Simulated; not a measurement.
BaAl4 (I4/mmm, No. 139), treated with r²SCAN-D4 (plane waves, PAW).

Settings: plane-wave cutoff 560 eV, 18×18×18 k mesh, Fermi–Dirac smearing 0.05 eV, scalar-relativistic PAW data made under PBE.

Response to compression and expansion:

Shape and atoms are relaxed at each volume.

| V (Å³/atom) | P (GPa) | c (Å) | a (Å) |
|---|---|---|---|
| 22.442 | 2.47 | 11.174 | 4.482 |
| 22.910 | 1.18 | 11.235 | 4.516 |
| 23.377 | 0.00 | 11.295 | 4.549 |
| 23.845 | -1.05 | 11.357 | 4.582 |
| 24.312 | -2.01 | 11.418 | 4.614 |
